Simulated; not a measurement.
# PbO2: pressure series

Consider PbO2 in the rutile structure (space group P4_2/mnm, No. 136).

```
CELL_PARAMETERS angstrom
      5.08163     0.00000     0.00000
      0.00000     5.08163     0.00000
      0.00000     0.00000     3.44364
ATOMIC_POSITIONS crystal
  Pb 0.00000 0.00000 0.00000
  Pb 0.50000 0.50000 0.50000
  O  0.30796 0.30796 0.00000
  O  0.80796 0.19204 0.50000
  O  0.19204 0.80796 0.50000
  O  0.69204 0.69204 0.00000
```

Cell and atoms are relaxed at each pressure.

Computed with PBE, no spin-orbit coupling.

Notes on the quantities. enthalpy: H = E + PV relative to the base's energy.

```csv
case,enthalpy,lattice parameter a
base,–,5.082 Å
pressure −2 GPa,-0.19 eV/atom,5.130 Å
pressure −1 GPa,-0.09 eV/atom,5.104 Å
pressure 0.9 GPa,+0.08 eV/atom,5.062 Å
pressure 2.1 GPa,+0.19 eV/atom,5.037 Å
pressure 4.5 GPa,+0.41 eV/atom,4.992 Å
pressure 9 GPa,+0.80 eV/atom,4.921 Å
pressure 15 GPa,+1.31 eV/atom,4.840 Å
pressure 22.5 GPa,+1.92 eV/atom,4.756 Å
pressure 30 GPa,+2.52 eV/atom,4.683 Å
```

Load acts through the strain it causes; cell and atoms are relaxed under it. Whether these cells are dynamically stable was not tested. Competing high-pressure phases were not computed. The final runs are not spin-polarised.
